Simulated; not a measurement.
The starting structures come from a database of crystals and need not be the phases stable at ambient conditions.

 Where the default PAW files enter, the runs use the earlier of the program's two default sets.

By LDA and PBEsol, the system below comes out a metal.

Input:

```xyz
6
Lattice="5.1657 0.0000 0.0000 -2.5828 4.6320 0.0000 2.5828 0.0000 4.6320" Properties=species:S:1:pos:R:3 pbc="T T T"
Hf     2.5828     0.8663     2.3160
Hf     2.5828     3.7658     2.3160
Hf     5.1657     2.3160     3.7658
Hf     0.0000     2.3160     0.8663
Si     1.2914     0.0000     0.0000
Si     3.8742     0.0000     0.0000
```

Space group of this cell: I4/mcm. The cell is taken as given; by PBEsol its mean pressure is -2.4 GPa.

The current runs along the normal of the first two printed vectors, the (110) plane. All runs by the program, plane waves and PAW, without spin-orbit coupling; the base is PBEsol.

```csv
run,mean pressure (GPa),"G/A, both spins (10¹⁵ S/m²)"
base,-2.4,0.28
all lengths scaled by 0.98,7.1,0.30
all lengths scaled by 1.02,-9.8,0.26
lda in place of pbesol,-6.2,(withheld)
"lengths across the current scaled by 0.98, ions clamped",3.8,(withheld)
"lengths across the current scaled by 1.02, ions clamped",-7.5,0.28
"lengths along the current scaled by 0.97, ions clamped",2.2,(withheld)
"lengths along the current scaled by 1.03, ions clamped",-6.2,0.27
```

Question: Fill in the missing entries.

Answer: 
- lda in place of pbesol, G/A, both spins (10¹⁵ S/m²): 0.29
- lengths across the current scaled by 0.98, ions clamped, G/A, both spins (10¹⁵ S/m²): 0.29
- lengths along the current scaled by 0.97, ions clamped, G/A, both spins (10¹⁵ S/m²): 0.31
